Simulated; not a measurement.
Base system: BaF2 (space group P6_3/mmc, No. 194; a = 4.3577 Å, c = 5.9960 Å; a cell from a computed database, its experimental status unchecked).

Modification: cell and atoms relaxed at a pressure of 1.5 GPa.

Levels (PAW): PBEsol (420 eV, no spin-orbit coupling); PBEsol+SOC (420 eV, noncollinear with spin-orbit coupling).

The geometry is relaxed with PBEsol.

| Item | Value |
|---|---|
| PBEsol electron mass | 0.53 mₑ along c, 0.61 mₑ across (at K) |
| PBEsol valence-band top at Γ | 0.00, -0.30, -0.30 eV |
| PBEsol lowest conduction level above the VBM at special points | K 5.92 eV; Γ 6.44 eV; M 7.09 eV; L 7.64 eV |
| PBEsol smallest direct gap | 6.11 eV |

Problem. What does PBEsol+SOC give at this geometry for the electron mass, valence-band top at Γ, lowest conduction level above the VBM at special points and smallest direct gap?

Solution. The electron mass becomes 0.54 mₑ along c, 0.61 mₑ across (at K) (PBEsol: 0.53 mₑ along c, 0.61 mₑ across (at K)); the valence-band top at Γ (three highest Kramers pairs, from the VBM) changes from 0.00, -0.30, -0.30 eV to 0.00, -0.23, -0.39 eV; the lowest conduction level above the VBM at special points becomes K 5.91 eV; Γ 6.44 eV; M 7.09 eV; L 7.63 eV (PBEsol: K 5.92 eV; Γ 6.44 eV; M 7.09 eV; L 7.64 eV); the smallest direct gap remains 6.11 eV.

Single points use the geometry relaxed with PBEsol. Differences between runs with and without spin-orbit coupling are approximate. Load acts through the strain it causes; cell and atoms are relaxed under it. Masses are band curvatures over ±0.01 Å⁻¹ around the edge. Whether these cells are dynamically stable was not tested.
